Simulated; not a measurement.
```xyz
24
Lattice="4.0292 0.0000 0.0000 0.0000 5.6981 0.0000 0.0000 0.0000 24.5780" Properties=species:S:1:pos:R:3 pbc="T T T"
Mg     0.0000     0.0208     0.0392
S      2.0146     1.4266     0.0208
Mg     2.0146     2.8622     2.0254
S      0.0000     4.2816     2.0374
Mg     0.0000     0.0096     4.0488
S      2.0146     1.4350     4.0414
Mg     2.0146     2.8579     6.0585
S      0.0000     4.2818     6.0617
Mg     0.0000     0.0085     8.0751
S      2.0146     1.4330     8.0731
Mg     2.0146     2.8576    10.0875
S      0.0000     4.2821    10.0895
Mg     0.0000     0.0088    12.1041
S      2.0146     1.4328    12.1010
Mg     2.0146     2.8587    14.1138
S      0.0000     4.2841    14.1213
Mg     0.0000     0.0131    16.1373
S      2.0146     1.4326    16.1252
Mg     2.0146     2.8698    18.1234
S      0.0000     4.2757    18.1418
Mg     0.0000    -0.1172    20.2278
Se     2.0146     1.4436    20.2729
Mg     2.0146     2.7319    22.5128
Se     0.0000     4.2927    22.4677
```

Method: PBE (plane waves to 420 eV, PAW). No spin–orbit coupling; PBE gaps are too small against experiment. Its k-point mesh 6×4×1, Fermi–Dirac width 0.01 eV.

**Question.** This cell holds two materials in layers. Name them, and give its gap.

**Answer.** A (110) superlattice of 10 layers of MgS and 2 of MgSe (both in the zinc blende type), in-plane lattice that of MgS; the cell holds Mg12S10Se2 (MgS and MgSe held in this type, which need not be the stable form).
The strain of bulk MgSe held on this lattice, in plane and along the normal comes out as -4.95 %, then +5.06 %. The PBE gap of the superlattice over the mesh and listed points off it is 2.65 eV.
